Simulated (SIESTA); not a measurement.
## Short convergence ladders for a (111) slab of Pd (cut from a parent of space group no. 225; 3 atoms in the cell)

```yaml
crystal:
  lattice:
    - [2.75890, 0.00000, 0.00000]
    - [1.37945, 2.38928, 0.00000]
    - [0.00000, 0.00000, 18.50530]
  atoms:
    - { symbol: Pd, position: [0.33333, 0.33333, 0.37827] }
    - { symbol: Pd, position: [0.66667, 0.66667, 0.50000] }
    - { symbol: Pd, position: [0.00000, 0.00000, 0.62173] }
```

Base method: GGA PBE, numerical atomic orbitals TZP, PseudoDojo PBE standard norm-conserving potentials (rewritten from UPF to PSML) run with SIESTA 5.4.2.

Base settings: XC.functional = GGA; XC.authors = PBE; potentials = PseudoDojo PBE standard; PAO.BasisSize = TZP; PAO.EnergyShift = 0.005 Ry; MeshCutoff = 350 Ry; kgrid.MonkhorstPack = 6 6 1; OccupationFunction = FD; ElectronicTemperature = 0.1 eV; MaxSCFIterations = 150.

**The vacuum**

The mesh stays at the base's, so the ladder's end is converged at best in this setting alone.

Only quantities that move along the ladder and can be compared are tabulated; forces are left out, as grid noise moves with the cell.

```csv
vacuum between outermost atoms (Å),free energy less the last step's (meV/atom)
3.0,-294.97
4.0,-68.06
5.0,-19.34
6.0,-3.18
7.0,-0.05
10.0,0.15
14.0,0.02
20.0,0.04
30.0,0.00
```

Smallest vacuum between outermost atoms (Å) that holds the free energy within 0.5 meV/atom of the last step, with all finer ones: 7.0; the step before is off by 3.2 meV/atom.

**The k-point mesh**

Only quantities that move along the ladder and can be compared are tabulated.

```tsv
kgrid.MonkhorstPack	free energy less the last step's (meV/atom)	largest difference of a force vector from the last step's (eV/Å)
3 3 1	432.60	0.841
4 4 1	-89.87	0.197
5 5 1	41.02	0.037
6 6 1	0.05	0.069
9 9 1	-2.70	0.019
12 12 1	-1.82	0.011
16 16 1	-0.14	0.007
22 22 1	0.27	0.001
30 30 1	0.02	0.000
35 35 1	0.00	0.000
```

Coarsest kgrid.MonkhorstPack that holds the free energy within 5 meV/atom of the last step, with all finer ones: 6 6 1; the step before is off by 41 meV/atom.

Coarsest kgrid.MonkhorstPack that holds the forces within 0.005 eV/Å of the last step, with all finer ones: 22 22 1; the step before is off by 0.007 eV/Å.

**The cutoff of the real-space grid**

The mesh stays at the base's, so the ladder's end is converged at best in this setting alone.

Only quantities that move along the ladder and can be compared are tabulated.

```tsv
MeshCutoff	free energy less the last step's (meV/atom)	largest difference of a force vector from the last step's (eV/Å)
175 Ry (182 Ry used)	-13.99	0.011
210 Ry (212 Ry used)	-5.84	0.002
245 Ry (261 Ry used)	-5.11	0.004
298 Ry (323 Ry used)	-1.76	0.002
350 Ry (377 Ry used)	-1.55	0.001
420 Ry (436 Ry used)	-1.36	0.001
525 Ry (529 Ry used)	-0.38	0.001
700 Ry (726 Ry used)	0.00	0.000
```

Coarsest MeshCutoff that holds the forces within 0.005 eV/Å of the last step, with all finer ones: 210 Ry (212 Ry used); the step before is off by 0.011 eV/Å.

State of the free energy at the end of the ladder: still drifting one way, by 1.4 meV/atom over the last two steps, so the last step is no safe reference.

Two neighbours can agree and both be off: 210 Ry and 245 Ry differ by 0.73 meV/atom in the free energy, yet lie 5.84 and 5.11 meV/atom from the last step.

On the base run: the starting cell has typed, rounded lattice constants, without a prior relaxation at this level. The slab is cut from that crystal, and its faces are unrelaxed. Its lattice was rescaled by up to half a per cent. Spin polarisation is off. Values carry the incompleteness of an atom-centred basis. Without a gap this mesh is coarse (it stands for a supercell whose shortest in-plane vector is 17 Å).
